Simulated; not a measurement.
Start of a relaxation of tetragonal BaTiO3 (0 0 1) on zinc-blende GaAs (0 0 1) (film strained to the substrate, started from cuts of the bulks and a machine-learned relaxation; slabs As6Ga5 and Ba3Ti3O9, which can lie off the formulas), prepared with a machine-learned potential:

```
CELL_PARAMETERS angstrom
      4.06279     0.00000     0.01941
      0.00000     4.06279    -0.02104
     -1.21201    -0.83129    29.79092
ATOMIC_POSITIONS crystal
  As 0.04575 0.51420 0.14227
  As 0.63876 0.97180 0.04692
  As 0.10712 0.55676 0.33500
  As 0.57706 0.03693 0.23944
  As 0.14128 0.61743 0.53177
  As 0.63172 0.09418 0.43234
  Ga 0.06710 0.02275 0.19021
  Ga 0.52468 0.48415 0.09156
  Ga 0.11926 0.06296 0.38398
  Ga 0.59726 0.54830 0.28694
  Ga 0.63204 0.60796 0.48278
  Ba 0.15020 0.17613 0.67623
  Ti 0.63668 0.63691 0.60749
  O  0.65377 0.69504 0.66846
  O  0.63782 0.19725 0.60692
  O  0.13125 0.68561 0.59489
  Ba 0.17464 0.22053 0.81573
  Ti 0.65104 0.68602 0.74715
  O  0.68641 0.71816 0.80799
  O  0.67467 0.21807 0.74090
  O  0.18342 0.70887 0.74075
  Ba 0.18926 0.27941 0.95839
  Ti 0.67536 0.75882 0.88650
  O  0.71780 0.74923 0.94687
  O  0.70273 0.22446 0.88101
  O  0.21074 0.73195 0.88097
```

Computed with PBE (plane waves to 420 eV, PAW). Spin–orbit coupling is left out; the runs are not spin-polarised. Its k-point mesh 6×6×1, Fermi–Dirac width 0.05 eV.

Held fixed: cell quantities a, b, gamma; free forces relaxed under 0.04 eV/Å.

What does it relax into, and how much energy is released?

The energy falls by 1.262 eV, and the end has space group P1.

```
CELL_PARAMETERS angstrom
      4.06203    -0.00001     0.08113
     -0.00053     4.06279     0.02206
     -0.75767    -0.51683    29.45732
ATOMIC_POSITIONS crystal
  As 0.12966 0.65895 0.14950
  As 0.62586 0.15063 0.05133
  As 0.13652 0.67193 0.34410
  As 0.63309 0.16670 0.24667
  As 0.14193 0.45741 0.53010
  As 0.64013 0.19664 0.44182
  Ga 0.13120 0.16317 0.19755
  Ga 0.62777 0.65476 0.09922
  Ga 0.13817 0.17552 0.39255
  Ga 0.63459 0.67096 0.29504
  Ga 0.64038 0.71238 0.49164
  Ba 0.14453 0.12025 0.66968
  Ti 0.64483 0.59310 0.60272
  O  0.64983 0.63896 0.66386
  O  0.64511 0.15382 0.59975
  O  0.14513 0.63651 0.59328
  Ba 0.13706 0.13079 0.81031
  Ti 0.62611 0.60894 0.74180
  O  0.65102 0.63527 0.80329
  O  0.65521 0.14785 0.73560
  O  0.16364 0.63755 0.73512
  Ba 0.12787 0.16097 0.95077
  Ti 0.62476 0.65857 0.88222
  O  0.65358 0.64249 0.94266
  O  0.65165 0.12725 0.87630
  O  0.15819 0.63251 0.87659
```
